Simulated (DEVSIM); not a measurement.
Device: Au/ZrO2/SiO2/n-Si capacitor, at 250 K.

Layer 1 from the left is ZrO2, thickness (nm) 11.0. Layer 2 from the left is SiO2, thickness (nm) 0.790. Layer 3 from the left is Si, thickness (nm) 940, Nd (cm⁻³) 3.7e17.

Metal gate on the left, work function 5.1 eV. Fixed charge at the semiconductor interface 3.3e10 cm⁻² (in units of +e); interface traps 1.4e12 cm⁻² eV⁻¹, uniform in energy, neutral level at 0.5 of the gap above the valence band.

The device is made up for the run: typed textbook-type constants, with dimensions and the other settings drawn at random. Values at 300 K; Nc and Nv go as T^1.5, mobilities as T to minus their exponent, the gap by Varshni's rule with the affinity fixed.

ZrO2: gap (eV) 5.7, affinity (eV) 2.6, permittivity 25. SiO2: gap (eV) 9, affinity (eV) 0.9, permittivity 3.9. Si: gap (eV) 1.124, affinity (eV) 4.05, permittivity 11.7, Nc (cm⁻³) 2.86e19, Nv (cm⁻³) 3.1e19, Varshni α (eV/K) 0.000473, Varshni β (K) 636.

Simulated with DEVSIM: 1D Poisson equation in equilibrium, Boltzmann statistics, complete ionisation; no quantum confinement or tunnelling. Metal contacts follow the ideal Schottky-Mott rule: no Fermi-level pinning, no interface dipoles.

Question: What does the simulation give for the minimum of the low-frequency capacitance, the threshold voltage (band bending 2φF), the flat-band voltage?

Answer: minimum of the low-frequency capacitance 0.320 μF/cm²; threshold voltage (band bending 2φF) -0.33 V; flat-band voltage 1.04 V.
